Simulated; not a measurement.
An input (PBE (PAW; 420 eV plane waves; no spin-orbit coupling), earlier PAW set):

Input:
```yaml
crystal:
  lattice:
    - [1.677991606, 1.0732449806, 8.7162983953]
    - [-1.677991606, 1.0732449806, 8.7162983953]
    - [0, -1.8331217357, 8.6814219947]
  atoms:
    - { symbol: In, position: [0.9969161619, 0.9969161619, 0.9969161619] }
    - { symbol: Ga, position: [0.212952919, 0.212952919, 0.212952919] }
    - { symbol: Zn, position: [0.7811943372, 0.7811943372, 0.7811943372] }
    - { symbol: O, position: [0.136480136, 0.136480136, 0.136480136] }
    - { symbol: O, position: [0.8789669784, 0.8789669784, 0.8789669784] }
    - { symbol: O, position: [0.288774356, 0.288774356, 0.288774356] }
    - { symbol: O, position: [0.7047151115, 0.7047151115, 0.7047151115] }
basis: { ecutwfc: 420, ecutrho_ratio: 4, xc_grid: 2, fft_grid_basis: typed }
kpoints: { mp_grid: { grid: [11, 11, 11] } }
hamiltonian:
  xc: pbe
  dispersion: none
  pseudopotentials: { paw: { folder: ./paw }, kind: paw }
scf: { occupations: { method: fermi_dirac, width: 0.05 }, convergence: { dr2_threshold: 0.0000000007 } }
relax: { f_tol: 0.005, max_steps: 50 }
output: { forces: true, stress: true }
checkpoint: { write: state.ck, write_every: 1000 }
```

Task: Which symmetry and how many k-points will the program report, and about how many plane waves at Γ?

Result: Space group Cm (ITA 8) with 2 operations, k-points 366 of 1331, and 1677 plane waves at Γ.

The cells carry an imposed strain or load. Whether these cells are dynamically stable was not tested. The cell was made from ZnInGaO₄ (space group R3m, No. 160) by this change: tensor shear ε_yz = +1.20 %.
